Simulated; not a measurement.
A structure of (Au,Pd) alloy cell Au3Pd (face-centred cubic start) off equilibrium:

```xyz
16
Lattice="4.1094 4.1094 4.1094 4.1094 -4.1094 4.1094 4.1087 -4.1094 -4.1087" Properties=species:S:1:pos:R:3 pbc="T T T"
Au     6.1717    -6.1640     0.0250
Pd     4.1093    -2.0547    -2.0556
Au     4.1172    -4.0930    -0.0078
Pd     6.1650    -2.0547     0.0000
Pd     6.1629    -4.1094     2.0558
Au     8.1937    -2.0547     2.0471
Au     2.0632    -2.0547    -0.0239
Au     4.1172    -0.0163    -0.0078
Au     4.1333    -2.0547     2.0462
Pd     6.1629     0.0000     2.0558
Au     6.1562    -2.0547     4.1016
Au    -0.0085     0.0000     0.0085
Au     2.0465     0.0161     2.0629
Au     4.1171     2.0547     2.0625
Au     4.1008     0.0000     4.1179
Au     6.1559    -0.0161     6.1722
```

Computed with r2SCAN (plane waves to 500 eV, PAW). No spin–orbit coupling. Its k-point mesh 6×6×6, Fermi–Dirac width 0.05 eV.

Q: What forces act on the atoms (eV/Å, in the order given), and what is the pressure?

A: 
```json
[
 {"atom": "Au1", "Fx": "0.051", "Fy": "0.000", "Fz": "0.169"},
 {"atom": "Pd2", "Fx": "-0.015", "Fy": "0.000", "Fz": "0.006"},
 {"atom": "Au3", "Fx": "0.055", "Fy": "0.115", "Fz": "-0.055"},
 {"atom": "Pd4", "Fx": "-0.006", "Fy": "0.000", "Fz": "0.015"},
 {"atom": "Pd5", "Fx": "0.010", "Fy": "0.000", "Fz": "-0.010"},
 {"atom": "Au6", "Fx": "-0.169", "Fy": "0.000", "Fz": "-0.051"},
 {"atom": "Au7", "Fx": "0.076", "Fy": "0.000", "Fz": "-0.146"},
 {"atom": "Au8", "Fx": "0.055", "Fy": "-0.115", "Fz": "-0.055"},
 {"atom": "Au9", "Fx": "0.146", "Fy": "0.000", "Fz": "-0.076"},
 {"atom": "Pd10", "Fx": "0.010", "Fy": "0.000", "Fz": "-0.010"},
 {"atom": "Au11", "Fx": "-0.026", "Fy": "0.000", "Fz": "-0.051"},
 {"atom": "Au12", "Fx": "-0.077", "Fy": "0.000", "Fz": "0.077"},
 {"atom": "Au13", "Fx": "-0.042", "Fy": "0.083", "Fz": "0.042"},
 {"atom": "Au14", "Fx": "0.051", "Fy": "0.000", "Fz": "0.026"},
 {"atom": "Au15", "Fx": "-0.077", "Fy": "0.000", "Fz": "0.077"},
 {"atom": "Au16", "Fx": "-0.042", "Fy": "-0.083", "Fz": "0.042"}
]
```

Pressure: -4.56 GPa.
